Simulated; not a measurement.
# By hand: formation energy of Rb3N (anti-ReO3 type, Pm-3m) from the elements

Subject: the formation energy of Rb3N (anti-ReO3 type, Pm-3m) from the elements. Reaction: 3 Rb (bcc) + 1/2 N2 (gas) → Rb3N (anti-ReO3 type). The sign is products less reactants. The value is per atom of the solid.

Rb3N (anti-ReO3 type, Pm-3m), 4 atoms in the cell; this is a structure built by hand that this text hasn't matched to a measured one. Conventional cell: a = 5.950 Å, b = 5.950 Å, c = 5.950 Å, α = 90.00°, β = 90.00°, γ = 90.00°.

The program with PAW potentials; structures come from PBE relaxations, nuclei static, no net charge. The program runs with its default PAW set. Other levels take these structures. The lattices are those relaxed with PBE, so at other levels the solids can be strained, which adds to the spread. The r2SCAN runs included a D4 dispersion term, which is taken off here; the RPBE runs had none. No starting magnetic moments were set, so a magnetic state of Rb3N wasn't searched for.

Total energies of the cells in eV, at zero smearing width. They compare only within one column; the weights balance every element.

| cell | atoms | weight | r2SCAN | RPBE |
|---|---|---|---|---|
| Rb3N (anti-ReO3 type) | 4 | +2 | -10216.54999 | -10205.51152 |
| Rb (bcc) | 1 | −6 | -3277.99591 | -3274.12181 |
| N2 (gas) | 2 | −1 | -769.61785 | -771.50821 |

r2SCAN: 2 × (-10216.54999) − 6 × (-3277.99591) − (-769.61785) = 4.493 eV; dividing by 8 atoms gives 0.56 eV/atom.

RPBE: 2 × (-10205.51152) − 6 × (-3274.12181) − (-771.50821) = 5.216 eV; dividing by 8 atoms gives 0.65 eV/atom.

What follows from the r2SCAN value: A formula unit of Rb3N has 4 atoms, so it forms with 0.5617 × 4 = 2.247 eV, or 216.8 kJ/mol at 96.485 kJ/mol per eV.
